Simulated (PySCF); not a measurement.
PySCF 2.14.0, HF/gth-dzvp, GTH-PBE pseudopotentials, periodic, gdf: rock-salt MgO, 2 atoms. Basis and mesh were picked for this test and aren't claimed converged.

```python
import time
import numpy
from pyscf import lib
from pyscf.pbc import gto, scf, dft, df
lib.logger.TIMER_LEVEL = 4
t0 = time.perf_counter()

cell = gto.M(
    atom='''
Mg     0.00000000     0.00000000     0.00000000
O      2.10600000     2.10600000     2.10600000
''',
    a='''
    0.00000000     2.10600000     2.10600000
    2.10600000     0.00000000     2.10600000
    2.10600000     2.10600000     0.00000000
''',
    basis='gth-dzvp',
    pseudo='gth-pbe',
    max_memory=64000,
    verbose=4,
)
kpts = cell.make_kpts([2, 2, 2])
mf = scf.KRHF(cell, kpts=kpts)
mf = mf.density_fit()
mf.chkfile = None
mf.kernel()
print('SCF converged:', mf.converged)
print('E(SCF) = %.10f' % mf.e_tot)
print('basis functions:', cell.nao_nr())
print('integrals held in memory:', getattr(mf, '_eri', None) is not None)
t1 = time.perf_counter()
print('wall of the SCF part: %.3f s' % (t1 - t0))
print('run ended')
```

The program reports basis functions: 27, k-points: 8.

Machine: one whole node, Arm Neoverse V2, 96 cores on 1 socket, no SMT, 1 L3 cache group.

Wall times, medians of two to five repeats, each run alone on the node (launch to exit). Unless noted, each process is bound to its own block of adjacent cores. Build: PyPI wheel: OpenMP (GNU), a bundled serial OpenBLAS 0.3.3 under its C layer, NumPy's threaded OpenBLAS held to generic ARMv8 kernels, libcint, Libxc. Other compilers and libraries give other times. Scratch files lie in a memory file system.

Started as
```bash
OMP_NUM_THREADS=32 OPENBLAS_NUM_THREADS=1 python -u run.py
```
(32 threads, 1 BLAS thread, two_electron_scheme = gdf) it takes 14 s and 8 Fock builds (products with the orbital Hessian counted alike).

Task: Estimate the wall time with two_electron_scheme = rsdf.

Result: About 33 s (2 runs within 1 %): 2.3× as long. The largest move is in one-off fitting integrals (inside the first J/K call): 11 s to 30 s. What the program resolved moves too: FFT mesh from [7 7 7] to [11 11 11]. Change in the result: energy 0.0018 meV/atom.
